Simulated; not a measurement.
# A self-consistent single point of BaPbO3 (C2/m, 10 atoms in the cell) with the unnamed code

Level of theory: PBEsol, default PAW files made with PBE (plane waves; the unnamed code).

This input was run:

Unnamed-code input:
```yaml
crystal:
  lattice:
    - [4.265549, -4.240400, 0.000000]
    - [4.265549, 4.240400, 0.000000]
    - [-4.224602, 0.000000, 4.277204]
  atoms:
    - { symbol: O, position: [0.723500, 0.276500, 0.000000] }
    - { symbol: O, position: [0.276500, 0.723500, 0.000000] }
    - { symbol: Ba, position: [0.746800, 0.746800, 0.995800] }
    - { symbol: Ba, position: [0.253200, 0.253200, 0.004200] }
    - { symbol: Pb, position: [0.000000, 0.500000, 0.500000] }
    - { symbol: Pb, position: [0.500000, 0.000000, 0.500000] }
    - { symbol: O, position: [0.807400, 0.807400, 0.552400] }
    - { symbol: O, position: [0.192600, 0.192600, 0.447600] }
    - { symbol: O, position: [0.285000, 0.715000, 0.500000] }
    - { symbol: O, position: [0.715000, 0.285000, 0.500000] }
basis:
  ecutwfc: 420.0
kpoints:
  mp_grid: { grid: [5, 5, 6] }
hamiltonian:
  xc: pbesol
  pseudopotentials: { kind: paw }
scf:
  occupations: { method: methfessel_paxton, width: 0.272 }
output:
  forces: true
  eigenvalues: true
  stress: true
```

Output, abridged:

```
WARN dft: RAYON_NUM_THREADS=1 ignored (pool sized by the plan → 1); use --threads N
Pseudopotentials: kind: paw
Pseudopotential: O, paw, valence charge 6
Pseudopotential: Ba, paw, valence charge 10
Pseudopotential: Pb, paw, valence charge 14
Crystal: 10 atoms, lattice volume = 154.729 Å³
Basis set: ecut = 420 eV, 3015 PW (Γ), exchange–correlation on 90×90×90 points (8 copies of the dense FFT grid, shifted against one another)
Bands: 52, of which v1, the nominal top of the filled ones, is band 42 counted from 1 (41 counted from 0)
Symmetry: 4 space group operations
Space group: C2/m (ITA 12), of the structure as read, at distance tolerance 5.4e-5 Å
k-points: 48 of 150
PAW frozen core: O, regenerated for the run's functional, and the local potential with it
PAW frozen core: Ba, regenerated for the run's functional, and the local potential with it
PAW frozen core: Pb, regenerated for the run's functional, and the local potential with it
Initial density: superposition of atomic densities (neutral atoms: chi_scale 0, normalization atom), corrected by the library's trained network
Initial wavefunctions: pseudopotential atomic-orbital guess
Eigensolver: davidson
Functional: x = pbesol(κ = 0.804, μ = 0.12345679012345678), c = pbesol(β = 0.046)
SCF iter   1: F=—  HF=-38602.586149 eV  |F-HF|=—  |Δ(HF+E_count)|=         —  Δρ=1.57e-2  dr2=3.24e-1  ethr=1.77e-3  ⟨swp⟩=10.2  Hψ=13392  notcnv=0
all-band conjugate gradients solve this SCF's bands
preconditioner: auto → Kerker (q_TF=auto, 2.464 Å⁻¹)
SCF iter   2: F=—  HF=-38602.508760 eV  |F-HF|=—  |Δ(HF+E_count)|=   7.74e-2  S|Δr|=    0.00e0  Δρ=5.14e-3  dr2=4.48e-2  ethr=3.85e-4  ⟨swp⟩=2.0  Hψ=3679  notcnv=0  defer=2
SCF iter   3: F=—  HF=-38602.498934 eV  |F-HF|=—  |Δ(HF+E_count)|=   9.83e-3  S|Δr|=    0.00e0  Δρ=1.31e-3  dr2=1.91e-3  ethr=5.34e-5  ⟨swp⟩=2.0  Hψ=3186  notcnv=0  defer=2
SCF iter   4: F=—  HF=-38602.498818 eV  |F-HF|=—  |Δ(HF+E_count)|=   1.16e-4  S|Δr|=    0.00e0  Δρ=4.01e-4  dr2=3.72e-4  ethr=2.27e-6  ⟨swp⟩=2.2  Hψ=3572  notcnv=0  defer=2
SCF iter   5: F=—  HF=-38602.498780 eV  |F-HF|=—  |Δ(HF+E_count)|=   3.77e-5  S|Δr|=    0.00e0  Δρ=2.01e-4  dr2=6.35e-5  ethr=4.42e-7  ⟨swp⟩=2.5  Hψ=4191  notcnv=0  defer=2
SCF iter   6: F=—  HF=-38602.498890 eV  |F-HF|=—  |Δ(HF+E_count)|=   1.10e-4  S|Δr|=    0.00e0  Δρ=4.23e-5  dr2=6.60e-6  ethr=7.56e-8  ⟨swp⟩=2.2  Hψ=3335  notcnv=0  defer=2
SCF iter   7: F=—  HF=-38602.498888 eV  |F-HF|=—  |Δ(HF+E_count)|=   2.21e-6  S|Δr|=    0.00e0  Δρ=1.06e-5  dr2=3.18e-7  ethr=7.86e-9  ⟨swp⟩=3.2  Hψ=4924  notcnv=0  defer=2
SCF iter   8: F=-38602.498888 eV  HF=-38602.498888 eV  |F-HF|=4.14e-8  |Δ(HF+E_count)|=   6.05e-8  S|Δr|=    0.00e0  Δρ=5.78e-6  dr2=6.28e-8  ethr=1.19e-10  ⟨swp⟩=15.9  Hψ=15819  notcnv=0
SCF 1 converged in 8 iterations: F = -38602.498888 eV  dr2 = 6.28e-8
SCF converged after 8 iterations
Stability not checked (fill_not_monotonic)
Free energy (F): -38602.498888 eV
Harris-Foulkes:  -38602.498888 eV  (|F-HF|=4.14e-8)
Internal energy: -38602.547415 eV  (E = F + TS)
E sigma→0 (E₀):  -38602.511020 eV
Entropy (-TS):   0.048527 eV (4.853 meV/atom)
Fermi energy:    9.171416 eV
Step filling:    the computed levels leave a gap of 0.1690 eV = 0.6 smearing widths
--- Per-component energies (eV) ---
  E_band       = -21.813895
  E_kinetic    = 1972.100503
  E_local      = -4583.658918  (includes V_loc(G=0)·N_el)
  E_nonlocal   = 1121.907450
  E_hartree    = 1778.501266
  E_xc         = -1204.475772
  E_vxc        = -1093.635876  (∫ρ·V_xc dr)
  E_paw        = -31729.502759  (= ΣΔE_a)
  E_vpaw       = -995.552964  (= ΣTr[D̂ρ^β])
  E_aug_tail   = 0.014449  (compensation charges beyond the density's cutoff)
  E_ewald      = -5958.072462
  E_core_change = 0.638827  (= ΣΔE_core)
  E_smearing   = 0.048527  (= −TS)
  E_closure    = -0.000000  (closes the sum)
  Σ components = -38602.498888   (vs F -38602.498888, Δ=0.00e0)
--- Forces (eV/Å), atoms counted from 1 ---
  atom   1  O     -0.00000000     0.18392665    -0.00000000
  atom   2  O      0.00000000    -0.18392665     0.00000000
  atom   3  Ba    -0.02851044     0.00000000     0.00165023
  atom   4  Ba     0.02851044    -0.00000000    -0.00165023
  atom   5  Pb     0.00000000    -0.00000000     0.00000000
  atom   6  Pb     0.00000000     0.00000000     0.00000000
  atom   7  O      0.15084989    -0.00000000     0.08075892
  atom   8  O     -0.15084989     0.00000000    -0.08075892
  atom   9  O      0.00000000    -0.13335596     0.00000000
  atom  10  O     -0.00000000     0.13335596    -0.00000000
  max |Σ_I F_I| component: 2.78e-17 eV/Å
--- Stress (GPa, compression-positive) ---
        1.070085       0.000000       0.159914
        0.000000       1.505601      -0.000000
        0.159914      -0.000000       1.453981
  P = ⅓ Tr σ = 1.3432 GPa (13.432 kbar)
  The stress holds the Pulay correction. Without it, at fixed plane waves, as pw.x and ABINIT print it: P = 0.8297 GPa
--- Band table (eV; the first three rows and the last of 48) ---
  k-point 0: bands = ["-15.7326", "-15.6058", "-8.4624", "-8.4154", "-8.1653", "-7.0681", "-7.0537", "-6.9714", "-6.2891", "-6.2822", "-5.9415", "-5.9373", "-5.9341", "-5.8371", "-5.8346", "-5.8256", "-3.6124", "-3.5416", "-1.2420", "-1.1300", [...]
  k-point 1: bands = ["-15.7192", "-15.6147", "-8.4501", "-8.3723", "-8.0480", "-7.5835", "-7.0901", "-7.0512", "-6.2862", "-5.9319", "-5.9211", "-5.9196", "-5.8485", "-5.8466", "-5.8284", "-5.6529", "-3.9897", "-3.5867", "-1.1899", "-1.0995", [...]
  k-point 2: bands = ["-15.6920", "-15.6323", "-8.4481", "-8.4055", "-8.1555", "-7.5143", "-7.1300", "-7.0940", "-6.2868", "-5.9172", "-5.8897", "-5.8888", "-5.8703", "-5.8688", "-5.8290", "-5.0265", "-4.9820", "-3.5392", "-1.0671", "-1.0001", [...]
  k-point 47: bands = ["-15.6756", "-15.6436", "-8.4122", "-8.3775", "-8.3731", "-7.4247", "-7.0738", "-7.0230", "-6.0970", "-5.9068", "-5.8843", "-5.8837", "-5.8785", "-5.8724", "-5.8325", "-5.6871", "-4.7156", "-3.6166", "-0.9793", "-0.8787", [...]
```

The run converged in 8 iterations.

The starting cell comes from a database of published, mostly measured structures (it also holds non-ambient and calculated ones), without a prior relaxation at this level. Spin-orbit coupling is off. The unnamed code's pressure includes its estimate of the finite-basis (Pulay) stress. Without the estimate this run gives 0.83 GPa. The gap of 0.169 eV in the output is only that between the levels on this k-mesh, and is smaller than the smearing width. It doesn't show that BaPbO3 is an insulator: a denser mesh can close it.
